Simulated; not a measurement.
Surface: alpha-Al2O3(0001), fully hydroxylated, (sqrt3 x sqrt3)R30 cell, 3 oxygen layers, lowest OH layer fixed; cell 8.3 x 8.3 Å at 120°; about 4 Å thick over its heavy atoms, 18 atoms held. Level of theory: PBE-D3(BJ) (plane waves to 420 eV, PAW). Sampling: 1x1x1 k points. The slab states are spin-polarised. Slab thickness, cell and mesh are as stated and are not converged limits. All energies are electronic energies at 0 K, without vibrations. Relaxed states are local minima reached from one prepared geometry each.

End state of this step: O abstracts the H of a surface OH group. Atoms near the product:

```
atom     x (Å)  y (Å)  z (Å)
------  ------  -----  -----
O(1)    -1.655  2.804  6.128
O(3)    -3.861  4.197  6.156
O(4)     0.818  4.153  6.156
O(6)    -1.676  5.390  6.199
O(7)    -4.017  1.284  6.193
Al(9)   -2.443  1.374  5.297
Al(13)  -2.418  4.140  4.919
H(48)   -6.170  5.017  7.086
H(49)   -0.679  2.820  6.229
H(51)   -2.845  3.499  7.938
H(52)    1.164  4.263  7.052
H(53)   -1.356  0.422  7.094
H(54)   -1.687  4.876  7.058
H(55)   -4.524  2.112  6.272
O(a0)   -1.906  3.631  8.194
```

### Question
What energy does it take to move OH into the gas, one a cell, with the surface relaxed behind it, and which hydrogen bonds and which surface oxygen hold it before it leaves?

### Answer
0.82 eV. Hydrogen-bond contacts: O(a0)...H(54) 1.70 Å, H(51)...O(3) 2.17 Å (weak). H(51) is also 2.28 Å from O(1), but points away from it, so that is no hydrogen bond. The nearest surface oxygen to O(a0) is O(1), far closer than in an ordinary hydrogen bond between two oxygens. This looks like a two-centre, three-electron bond (hemibond), which PBE tends to bind too strongly through its self-interaction error, so the desorption energy is likely too high.
